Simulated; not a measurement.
Start from ZrSiO4 (space group I4_1/amd, No. 141; a = 6.6776 Å, c = 6.0239 Å).

The values are results of PBE (PAW; 420 eV plane waves; scalar-relativistic without spin-orbit coupling), earlier PAW set, not measurements.

For the base:

The c/a ratio comes out as 0.902 and the lattice parameter a is 6.678 Å.

It is then changed as follows: cell and atoms relaxed at a pressure of 45 GPa.

Question: How does this affect the c/a ratio?

Answer: The c/a ratio grows by 0.015 to 0.917.

Question: Predict the new lattice parameter a.

Answer: The lattice parameter a drops by 0.370 Å to 6.308 Å.

Load acts through the strain it causes; cell and atoms are relaxed under it. Whether these cells are dynamically stable was not tested. Competing high-pressure phases were not computed.
